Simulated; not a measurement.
The starting structures come from a database of crystals and need not be the phases stable at ambient conditions.

By PBEsol, the system below comes out a metal.

A figure of merit of an interconnect metal is its ballistic conductance per area.

Here is the system:

```yaml
crystal:
  lattice:
    - [3.42342, 0.00000, 0.00000]
    - [1.71171, 6.34700, 0.05524]
    - [1.71171, 0.43611, 2.93252]
  atoms:
    - { symbol: Ta, position: [0.00000, 0.00000, 0.00000] }
    - { symbol: Se, position: [0.24416, 0.26751, 0.24416] }
    - { symbol: Se, position: [0.42284, 0.73147, 0.42284] }
```

Space group of this cell: R3m. The cell was relaxed by PBE-D3(BJ); by PBEsol its mean pressure is -1.0 GPa.

Signs of the converged moments (0: under 0.4 μB), in the order of the atoms: 0 0 0.

The current flows along the normal of the first two printed cell vectors, the (101) plane of the conventional cell. No spin-orbit coupling; the value is a mean over 0.1 eV about the Fermi level. The run is spin-polarised; it started with a moment on Ta, which vanished, so the result is for a non-magnetic state.

Task: Compute, with PBEsol, the ballistic conductance per area.

Result: 0.54 × 10¹⁵ S/m² for both spins.
